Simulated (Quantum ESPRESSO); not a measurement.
σyy against uniaxial strain in bcc W (space group 229): C12 (Quantum ESPRESSO, PBE)

```
W
1.0
   -1.56540     1.58924     1.58924
    1.56540    -1.58924     1.58924
    1.56540     1.58924    -1.58924
W
1
Cartesian
  0.00000   0.00000   0.00000
```

Method: PBE, PSlibrary PAW (PBE) pseudopotentials (plane waves; Quantum ESPRESSO). Settings: ecutwfc = 72 Ry; ecutrho = 648 Ry; occupations = smearing; smearing = fermi-dirac; degauss = 0.0036749 Ry; potentials = {W: W.pbe-spn-kjpaw_psl.1.0.0.UPF}; K_POINTS = automatic 38 38 38 0 0 0; conv_thr = 1e-10 Ry; mixing_beta = 0.7. The cell above is the first row's. The rows stretch one cube axis (x) by the strain ε and hold the other two. Stress is positive in tension. In all rows the k mesh is held.

| ε (%) | σyy (GPa) |
|---|---|
| -1.5 | ? |
| -1.0 | -1.98 |
| -0.5 | -0.96 |
| 0.0 | 0.03 |
| 0.5 | 1.00 |
| 1.0 | 1.94 |
| 1.5 | 2.86 |
| 2.0 | 3.75 |

Problem. Fit σyy against ε with a parabola, and predict the withheld value at ε = -1.5.

Solution. Least squares gives σyy = 0.031 + 1.9605·ε - 0.0505·ε². Residuals (row less fit): 0.000, 0.002, -0.001, 0.001, -0.001, 0.002, 0.000; standard error 0.002 (degrees of freedom: 4). The slope at ε = 0, 1.9605 GPa per cent, gives C12 ≈ 100 × 1.9605 = 196 GPa, for the static lattice. At the withheld row, σyy = 0.031 + 1.9605 × (-1.5) - 0.0505 × (-1.5)² = -3.023 GPa. The calculation gives -3.02 GPa, which the fit meets to the printed digits. The row lies outside the fitted rows, so this is an extrapolation.

Carrying the step between the two nearest rows on in a straight line would have given -3.00, off by 0.02; series whose last step already gives the withheld value aren't shown. The reference cell has the volume at which an earlier scan in this program and functional put its minimum by a fit. The unstrained cell stands at a pressure of -0.03 GPa, and the constants belong to that pressure. Spin polarisation is off. Spin-orbit coupling is off. Without a gap such slopes are sensitive to mesh and smearing. Cutoffs and mesh are single choices, not tested for convergence of this quantity. Series with a scatter that would blur these digits, or in which a gap closes, are not shown. Strain series were run only where this level's volume lies within 10 % of a first guess from the measured size.
